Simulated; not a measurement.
Start of a relaxation of (Si,C) alloy cell CSi15 (hexagonal diamond (lonsdaleite) start), prepared with a machine-learned potential:

```
CELL_PARAMETERS angstrom
     -3.74983    -0.00139    -6.18961
      3.74983    -0.00139    -6.18961
      3.74983    -6.49682    -0.00145
ATOMIC_POSITIONS crystal
  Si 0.30319 0.64675 0.15643
  Si 0.79002 0.12923 0.16079
  Si 0.30067 0.63269 0.67539
  Si 0.80808 0.12528 0.67539
  Si 0.70168 0.35850 0.33675
  Si 0.19525 0.86492 0.33675
  Si 0.69885 0.36648 0.83237
  Si 0.22229 0.89097 0.83132
  Si 0.88611 0.55143 0.33542
  Si 0.38684 0.05069 0.33542
  Si 0.88471 0.55534 0.82937
  C  0.38502 0.05362 0.83140
  Si 0.11619 0.45260 0.16359
  Si 0.58413 0.95816 0.12597
  Si 0.14655 0.40361 0.68682
  Si 0.59042 0.95974 0.68682
```

The numbers are results of PBE (plane waves to 420 eV, PAW), not measurements. No spin–orbit coupling. Its k-point mesh 4×4×4, Fermi–Dirac width 0.01 eV.

Held fixed: nothing of the cell; free forces relaxed under 0.03 eV/Å.

**Question.** What does it relax into, and how much energy is released?

**Answer.** The energy falls by 0.044 eV, and the end has space group Cm, which the start had and the run cannot lower.

```
CELL_PARAMETERS angstrom
     -3.75545    -0.00956    -6.20030
      3.75545    -0.00956    -6.20030
      3.75545    -6.50800    -0.01004
ATOMIC_POSITIONS crystal
  Si 0.30691 0.64575 0.16116
  Si 0.78893 0.12914 0.15978
  Si 0.30401 0.63330 0.67459
  Si 0.80789 0.12942 0.67459
  Si 0.70013 0.35533 0.33501
  Si 0.19034 0.86511 0.33501
  Si 0.70130 0.36712 0.83417
  Si 0.22167 0.88962 0.83205
  Si 0.88846 0.54732 0.33370
  Si 0.38101 0.05476 0.33370
  Si 0.88631 0.55490 0.83141
  C  0.38495 0.05306 0.83189
  Si 0.11714 0.45519 0.16195
  Si 0.58340 0.95448 0.12892
  Si 0.14616 0.40535 0.68603
  Si 0.59138 0.96014 0.68603
```
